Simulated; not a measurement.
Computed with PBE (plane waves to 420 eV, PAW).

Plane-averaged electrostatic potential energy along the normal, in eV from the Fermi level, for Li on the (111) surface of silicon (2x1 π-bonded chains, buckling started the other way; a constructed slab, bottom: 2 H on 2 bottom sites), one in a cell of 52 Å², started at the site 'top Si #2':

| z (Å) | V (eV) |
|---|---|
| 5.17 | 4.23 |
| 5.45 | 4.23 |
| 5.74 | 4.23 |
| 6.03 | 4.23 |
| 6.31 | 4.23 |
| 6.60 | 4.23 |
| 6.89 | 4.22 |
| 7.18 | 4.22 |
| 7.46 | 4.22 |
| 7.75 | 4.22 |
| 8.04 | 4.20 |
| 8.32 | 4.17 |
| 8.61 | 4.10 |
| 8.90 | 3.91 |
| 9.19 | 3.48 |
| 9.47 | 2.19 |
| 9.76 | 1.76 |
| 10.05 | 1.99 |
| 10.33 | 0.22 |
| 10.62 | -3.65 |
| 10.91 | -7.61 |
| 11.19 | -10.20 |
| 11.48 | -11.58 |
| 11.77 | -10.80 |
| 12.06 | -8.53 |
| 12.34 | -5.01 |
| 12.63 | -0.95 |
| 12.92 | 1.27 |
| 13.20 | 1.52 |
| 13.49 | -0.07 |
| 13.78 | -3.84 |
| 14.06 | -7.79 |
| 14.35 | -10.48 |
| 14.64 | -11.72 |
| 14.93 | -10.77 |
| 15.21 | -8.40 |
| 15.50 | -4.87 |
| 15.79 | -0.98 |
| 16.07 | 1.21 |
| 16.36 | 1.43 |
| 16.65 | -0.26 |
| 16.94 | -3.67 |
| 17.22 | -7.34 |
| 17.51 | -9.96 |
| 17.80 | -11.53 |
| 18.08 | -11.06 |
| 18.37 | -8.78 |
| 18.66 | -5.14 |
| 18.94 | -1.13 |
| 19.23 | 0.95 |
| 19.52 | 0.89 |
| 19.81 | -1.38 |
| 20.09 | -5.27 |
| 20.38 | -8.34 |
| 20.67 | -9.44 |
| 20.95 | -8.61 |
| 21.24 | -7.25 |
| 21.53 | -6.54 |
| 21.81 | -5.10 |
| 22.10 | -2.85 |
| 22.39 | -0.35 |
| 22.68 | 1.50 |
| 22.96 | 2.06 |
| 23.25 | 1.98 |
| 23.54 | 1.87 |
| 23.82 | 2.03 |
| 24.11 | 2.30 |
| 24.40 | 2.41 |
| 24.69 | 2.45 |
| 24.97 | 2.48 |
| 25.26 | 2.49 |
| 25.55 | 2.50 |
| 25.83 | 2.51 |
| 26.12 | 2.51 |
| 26.41 | 2.51 |
| 26.69 | 2.51 |
| 26.98 | 2.51 |
| 27.27 | 2.51 |
| 27.56 | 2.51 |
| 27.84 | 2.51 |

Set-up: 37 atoms, 12.2 Å thick at the start with caps and adatoms under the adsorbate (thin: gaps and levels are the slab's own); mesh 3x3x1; 0.01 eV smearing; dipole correction on; 20 atoms held, the rest relaxed; held to the start's symmetry, so lower structures may exist; spin-polarised, ending with about 0.3 μB a cell, a value that depends on the mesh; orders that need a larger cell were not tried, no spin-orbit, no U, no dispersion correction. The slab shows no gap over 0.04 eV on its mesh. At the end it is bonded to 2 Si. In PBE this state lies 0.05 eV over the lowest of the starts that converged ('over Si at depth 1.3 Å #2').

Problem. The surface cell has an area of 51.82 Å². What dipole along the normal does the step between the two vacuum levels imply?

Solution. the top vacuum level lies 1.71 eV below the bottom one; p = −ε₀ A ΔV (ε₀ = 0.005526 e/(V·Å)) gives 0.49 e·Å a cell.
